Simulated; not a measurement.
Step 1 of the relaxation of Al on the Ga site in zinc-blende GaAs, charge 0: positions (Å) and forces (eV/Å). Level of theory: PBE, PAW (plane waves to 420 eV). 2×2×2 shifted k-points, no spin polarisation. The relaxation began from host sites, with small random moves.

```
64
Lattice="11.4913 0.0000 0.0000 0.0000 0.0000 -11.4913 0.0000 11.4913 0.0000" Properties=species:S:1:pos:R:3:forces:R:3 pbc="T T T"
Al     0.0543     0.0169     0.0191   -0.4325   -0.2642    0.0015
Ga     0.0040     2.8808    -2.8718   -0.0941   -0.0658    0.0189
Ga     2.8735     2.8652     0.0047   -0.0977   -0.0189    0.0766
Ga     2.8781     0.0038    -2.8790   -0.0992   -0.1592    0.0991
As     1.4302     4.3046    -1.4318    0.1412    0.0434   -0.0288
As     1.4441     1.4408    -4.3078   -0.1114   -0.0380   -0.0224
As     4.3040     1.4309    -1.4317    0.0490    0.0290   -0.0293
As     4.3013     4.3135    -4.3090    0.0921   -0.0282   -0.0649
Ga     0.0039     5.7379     0.0024   -0.0312    0.1156    0.0121
Ga    -0.0085     8.6214    -2.8732   -0.0423   -0.1130   -0.1077
Ga     2.8784     8.6221    -0.0061    0.0794   -0.1363    0.1660
Ga     2.8787     5.7432    -2.8792   -0.0696    0.0394    0.1466
As     1.4397     9.9950    -1.4358   -0.0358    0.6653   -0.0023
As     1.4381     7.1831    -4.3005   -0.0189   -0.0045   -0.0778
As     4.3058     7.1875    -1.4301    0.0901   -0.0884   -0.0729
As     4.3105    10.0598    -4.3167   -0.0061   -0.0355    0.0505
Ga    -0.0014    -0.0089    -5.7451    0.0671    0.1268   -0.0149
Ga     0.0083     2.8760    -8.6169   -0.2553    0.1241    0.1348
Ga     2.8725     2.8784    -5.7527    0.0002   -0.0131   -0.0018
Ga     2.8710     0.0002    -8.6273    0.1396   -0.0602    0.1845
As     1.4315     4.3151    -7.1868    0.0475   -0.0287    0.0485
As     1.4285     1.4436    -9.9959    0.2082   -0.0121   -0.4751
As     4.3142     1.4424    -7.1866   -0.0693   -0.0931    0.0387
As     4.3062     4.3016   -10.0513    0.0409    0.0233   -0.0139
Ga     0.0060     5.7489    -5.7516   -0.0456    0.0313    0.0739
Ga    -0.0001     8.6247    -8.6250   -0.0995    0.0249    0.0720
Ga     2.8806     8.6140    -5.7450   -0.0715    0.0291    0.0042
Ga     2.8762     5.7377    -8.6159   -0.0093    0.0941   -0.0329
As     1.4411    10.0614    -7.1780    0.0127   -0.0950   -0.0410
As     1.4411     7.1892   -10.0521   -0.0032   -0.0697   -0.0300
As     4.3133     7.1885    -7.1869    0.0096   -0.0897    0.0070
As     4.3160    10.0584   -10.0597   -0.0335   -0.0022   -0.0004
Ga     5.7535     0.0004    -0.0044   -0.0135   -0.0272   -0.0162
Ga     5.7418     2.8810    -2.8729    0.0095   -0.0742   -0.0020
Ga     8.6212     2.8648    -0.0031   -0.1888    0.1913    0.1765
Ga     8.6215     0.0016    -2.8645    0.1092    0.1040    0.1024
As     7.1847     4.3015    -1.4327   -0.0452    0.0895    0.0165
As     7.1883     1.4347    -4.3029   -0.0904    0.0077   -0.0563
As    10.0500     1.4751    -1.3908    0.3429   -0.5054   -0.3440
As    10.0611     4.3074    -4.3155   -0.0371    0.0758    0.0352
Ga     5.7445     5.7447     0.0089   -0.0106   -0.0267   -0.0695
Ga     5.7461     8.6184    -2.8818   -0.0548    0.0273    0.0723
Ga     8.6245     8.6130    -0.0038   -0.0683    0.0422    0.0488
Ga     8.6182     5.7502    -2.8650   -0.0047   -0.0420   -0.0805
As     7.1864    10.0471    -1.4377   -0.0249    0.0233   -0.0153
As     7.1784     7.1903    -4.3092    0.0495   -0.1051   -0.0231
As    10.0537     7.1908    -1.4380    0.0652   -0.1200    0.0425
As    10.0598    10.0600    -4.3148   -0.0414    0.0145    0.1213
Ga     5.7396    -0.0050    -5.7501    0.1107    0.0601    0.0006
Ga     5.7464     2.8641    -8.6164   -0.0011    0.0557   -0.0485
Ga     8.6137     2.8792    -5.7498    0.0749   -0.1045    0.0405
Ga     8.6225     0.0073    -8.6151   -0.2115    0.0866    0.0592
As     7.1827     4.3008    -7.1852   -0.0317    0.0498   -0.0207
As     7.1760     1.4399   -10.0606    0.0688   -0.0328    0.0598
As    10.0554     1.4299    -7.1882    0.0284    0.1182    0.1019
As    10.0487     4.3057   -10.0604    0.0613   -0.0073    0.0589
Ga     5.7498     5.7410    -5.7521   -0.0229    0.0539    0.0283
Ga     5.7537     8.6172    -8.6223    0.0128    0.0162   -0.0105
Ga     8.6193     8.6258    -5.7405   -0.0150   -0.0462   -0.0397
Ga     8.6164     5.7373    -8.6211    0.0472    0.0816    0.0498
As     7.1897    10.0564    -7.1866   -0.0727    0.0378    0.0473
As     7.1867     7.1789   -10.0620   -0.0168   -0.0129    0.0418
As    10.0546     7.1845    -7.1734    0.0077   -0.0177   -0.0879
As    10.0029    10.0602   -10.0255    0.6114    0.0563   -0.4081
```

The cell's energy here lies 0.12 eV above the relaxed end, reached after 3 steps.
